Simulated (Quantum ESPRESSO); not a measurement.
Quantum ESPRESSO 7.5, DFT, PBE, plane waves, SSSP 1.1.2 efficiency PBE: W(110) slab of 8 layers, 1x1, atoms displaced (W8), unrelaxed, 8 atoms. Basis and mesh were picked for this test and aren't claimed converged.

```
Property                                                   Value
----------------------------  ----------------------------------
cell                          3.17, 2.74, 24.67 Å; 90, 90, 54.7°
distance to the nearest atom                      2.54 to 2.74 Å
task                                                         scf
k mesh                                                     5×6×1
ecutwfc                                                    45 Ry
ecutrho                                                   360 Ry
occupations                                             smearing
smearing                                                      mv
degauss                                                  0.02 Ry
conv_thr                                                8e-09 Ry
tprnfor                                                     true
tstress                                                    false
k-point pools (-nk)                                            8
diagonalization                                  david (default)
k-points computed                                             28
bands                                                         67
electrons                                                    112
G-vectors of the density                                  135999
FFT grid                                               40×32×288
```

One run each.

All on 8 ranks. Base settings, kept where nothing else is said: mixing_mode = plain (default), mixing_beta = 0.7 (default), mixing_ndim = 8 (default). The settings tried:
- mixing_beta = 0.2
- mixing_mode = TF, mixing_beta = 1
- the base settings
- mixing_mode = TF, mixing_beta = 0.2
- mixing_mode = local-TF, mixing_beta = 0.1
- mixing_mode = TF
- mixing_mode = local-TF, mixing_beta = 0.2
- mixing_beta = 0.1
- mixing_mode = local-TF
- mixing_beta = 1
- mixing_mode = local-TF, mixing_beta = 0.4
- mixing_mode = TF, mixing_beta = 0.4
- mixing_ndim = 2
- mixing_beta = 0.4
- mixing_mode = TF, mixing_beta = 0.1

### Question
Which settings need the fewest SCF iterations, which the most, and do any fail to converge?

### Answer
Fewest SCF iterations, with those close behind: mixing_mode = local-TF (13); mixing_mode = local-TF, mixing_beta = 0.4 (15). Most among those that reach the base run's result: mixing_mode = TF, mixing_beta = 0.1 (44); mixing_beta = 1 (42); mixing_mode = local-TF, mixing_beta = 0.1 (39). No count from: mixing_ndim = 2 (unfinished when stopped at the time that we allowed, after 27 SCF iterations). All the others converged.

| setting | SCF iterations | end |
|---|---|---|
| mixing_mode = local-TF | 13 | converged |
| mixing_mode = local-TF, mixing_beta = 0.4 | 15 | converged |
| mixing_mode = local-TF, mixing_beta = 0.2 | 19 | converged |
| mixing_mode = TF, mixing_beta = 1 | 20 | converged |
| mixing_mode = TF | 21 | converged |
| mixing_beta = 0.1 | 25 | converged |
| mixing_mode = TF, mixing_beta = 0.4 | 25 | converged |
| mixing_beta = 0.2 | 26 | converged |
| mixing_beta = 0.4 | 28 | converged |
| the base settings | 33 | converged |
| mixing_mode = TF, mixing_beta = 0.2 | 36 | converged |
| mixing_mode = local-TF, mixing_beta = 0.1 | 39 | converged |
| mixing_beta = 1 | 42 | converged |
| mixing_mode = TF, mixing_beta = 0.1 | 44 | converged |

2 planned settings were not run, for want of time.
